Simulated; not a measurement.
## NbP (0 0 1) on alpha cristobalite (0 0 1) (film strained to the substrate, started from cuts of the bulks and a machine-learned relaxation; slabs Si14O32 and Nb20P20, which can lie off the formulas)

A periodic stack without vacuum, NbP (0 0 1) on alpha cristobalite (0 0 1) (film strained to the substrate, started from cuts of the bulks and a machine-learned relaxation; slabs Si14O32 and Nb20P20, which can lie off the formulas): substrate slab Si14O32, film Nb20P20, surface cells [[-1, 1], [-1, -1]] and [[-2, 1], [-1, -2]], film strained by -3.9 and -3.9 %, outermost planes O/O and Nb/P as cut, which need not be the usual terminations and can put a slab off its formula.

The start was prepared with a machine-learned potential, and the result is one local minimum, with the in-plane cell held and forces under 0.04 eV/Å; the film can end far from its bulk form.

These are PBE (plane waves to 420 eV, PAW) values and carry that method's errors. No spin–orbit coupling; the runs are not spin-polarised; PBE gaps are too small against experiment. Its k-point mesh 4×4×1, Fermi–Dirac width 0.05 eV.

- interface area: 51.7 Å²
- period: 25.98 Å
- heights between the nearest atoms of the two slabs at the two interfaces: 1.40 and 1.26 Å
- Nb–O contacts across the interfaces within 1.22 times the sum of covalent radii: 8, mean 2.17 Å
- O–P contacts across the interfaces within 1.22 times the sum of covalent radii: 3, mean 1.66 Å
- Nb–Si contacts across the interfaces within 1.22 times the sum of covalent radii: 2, mean 3.03 Å

```
CELL_PARAMETERS angstrom
      7.18844    -0.00001    -0.04885
      0.00003     7.18852    -0.00191
      2.21422    -3.60188    25.97088
ATOMIC_POSITIONS crystal
  Si 0.14751 0.08044 0.21747
  Si 0.66950 0.53792 0.20587
  Si 0.68755 0.98728 0.07536
  Si 0.20050 0.55642 0.07013
  Si 0.41254 0.80335 0.15237
  Si 0.97181 0.26957 0.13245
  Si 0.37472 0.37959 0.28156
  Si 0.84716 0.87424 0.27914
  O  0.21358 0.23229 0.26387
  O  0.76308 0.68218 0.25003
  O  0.31209 0.92183 0.20444
  O  0.82955 0.41289 0.17003
  O  0.53256 0.94722 0.12043
  O  0.09539 0.37932 0.09214
  O  0.55222 0.64891 0.16900
  O  0.11697 0.17962 0.16707
  O  0.40806 0.49543 0.03885
  O  0.75091 0.78314 0.04185
  O  0.53202 0.39769 0.23481
  O  0.95057 0.99094 0.23654
  O  0.59397 0.12147 0.03786
  O  0.08905 0.63764 0.02748
  O  0.24633 0.70604 0.11998
  O  0.86035 0.09847 0.10127
  Si 0.04367 0.25858 0.48996
  Si 0.58832 0.72045 0.48683
  Si 0.58114 0.15698 0.35580
  Si 0.11201 0.67150 0.34329
  Si 0.30429 0.93519 0.42872
  Si 0.84620 0.45527 0.40977
  O  0.18816 0.35774 0.53104
  O  0.71540 0.85073 0.52771
  O  0.13411 0.06863 0.45719
  O  0.71267 0.63565 0.43377
  O  0.43941 0.05152 0.39304
  O  0.97067 0.50875 0.35971
  O  0.41981 0.85570 0.47282
  O  0.98291 0.40721 0.45302
  O  0.27374 0.58314 0.30015
  O  0.67909 0.00227 0.31112
  O  0.50930 0.54759 0.51548
  O  0.86835 0.21273 0.53093
  O  0.46906 0.31212 0.33035
  O  0.99565 0.82898 0.31981
  O  0.21101 0.76136 0.39434
  O  0.73108 0.26655 0.39205
  Nb 0.05176 0.72586 0.82019
  Nb 0.25158 0.32634 0.82038
  Nb 0.65127 0.52601 0.82111
  Nb 0.85227 0.12859 0.82003
  Nb 0.45095 0.92346 0.82056
  Nb 0.92389 0.97648 0.93320
  Nb 0.11437 0.58988 0.94534
  Nb 0.51357 0.78470 0.93378
  Nb 0.72459 0.38458 0.93458
  Nb 0.31783 0.18579 0.93307
  P  0.14036 0.04560 0.85910
  P  0.33436 0.64347 0.86230
  P  0.74045 0.84707 0.85965
  P  0.94405 0.45057 0.86213
  P  0.54151 0.24462 0.85984
  P  0.21665 0.91723 0.97511
  P  0.42216 0.49736 0.97606
  P  0.78901 0.71451 0.97909
  P  0.00192 0.28805 0.97267
  P  0.61036 0.10333 0.97418
  Nb 0.21130 0.91407 0.59786
  Nb 0.39503 0.50943 0.58473
  Nb 0.81587 0.72827 0.59113
  Nb 0.01543 0.31107 0.59595
  Nb 0.64507 0.09960 0.58605
  Nb 0.28333 0.77039 0.70545
  Nb 0.48525 0.36867 0.70485
  Nb 0.88048 0.56718 0.70554
  Nb 0.08787 0.16931 0.70603
  Nb 0.68168 0.96604 0.70580
  P  0.09818 0.63429 0.63262
  P  0.32382 0.22325 0.62897
  P  0.69254 0.44459 0.62862
  P  0.90613 0.03039 0.63484
  P  0.50328 0.82758 0.63017
  P  0.97114 0.88864 0.74570
  P  0.17374 0.48885 0.74529
  P  0.57003 0.68760 0.74599
  P  0.77289 0.28857 0.74552
  P  0.37454 0.08887 0.74598
```
